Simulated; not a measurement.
Consider a (111) superlattice of 2 double layers of BeTe and 16 of ZnSe (both in the zinc blende type), in-plane lattice that of Ge; the cell holds Be2Te2Zn16Se16.

Method: PBE (plane waves to 420 eV, PAW). No spin–orbit coupling; with elements this heavy it can move edges by tenths of an eV. Its k-point mesh 9×9×1, Fermi–Dirac width 0.01 eV.

### Question
Predict its period and gap.

### Answer
period: 59.34 Å
in-plane lattice vector: 4.075 Å
strain of bulk BeTe held on this lattice, in plane and along the normal: +1.75 %, then -0.66 %
strain of bulk ZnSe held on this lattice, in plane and along the normal: +0.52 %, then -0.31 %
PBE gap of the superlattice over the mesh and listed points off it: 0.43 eV
